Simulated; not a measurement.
A geometry from early in the relaxation of a constructed model of the (111) surface of fcc Ir, (√3x√3)R30° surface alloy, Ga on one Ir site of the top plane (bottom of the slab: a bare face, its two planes held).

```xyz
18
Lattice="4.1058 2.3705 0.0000 -4.1058 2.3705 0.0000 0.0000 0.0000 27.5000" Properties=species:S:1:pos:R:3 pbc="T T T"
Ir    -2.7372     1.5803     8.1817
Ir     0.0000     1.5803     8.1817
Ir     2.7372     1.5803     8.1817
Ir    -1.3686     0.7902    10.4166
Ir     1.3686     0.7902    10.4166
Ir     0.0000     3.1606    10.4166
Ir     0.0000     0.0000    12.6515
Ir    -1.3686     2.3705    12.6515
Ir     1.3686     2.3705    12.6515
Ir    -2.7372     1.5803    14.8865
Ir     0.0000     1.5803    14.8865
Ir     2.7372     1.5803    14.8865
Ir    -1.3686     0.7902    17.1214
Ir     1.3686     0.7902    17.1214
Ir     0.0000     3.1606    17.1214
Ga     0.0000     0.0000    19.3183
Ir    -1.3686     2.3705    19.3183
Ir     1.3686     2.3705    19.3183
```

Slab: 18 atoms, 11.1 Å thick at the start with caps and adatoms (thin: gaps and levels are the slab's own); k 9x9x1, smearing 0.1 eV, dipole-corrected; one frame; start symmetry kept, larger cells not searched; no spin, no spin-orbit, no U.

Task: Which of the free atoms feel forces over three tenths of the largest in PBE, and what are they? Held atoms (counted from 1): 1, 2, 3, 4, 5, 6.

Result: 

```
atom  Fx (eV/Å)     Fy     Fz
----  ---------  -----  -----
Ga16       0.00   0.00   0.83
Ir8        0.00   0.00  -0.29
Ir9        0.00   0.00  -0.29
Ir13       0.08  -0.05  -0.27
Ir14      -0.08  -0.05  -0.27
Ir15       0.00   0.10  -0.27
```
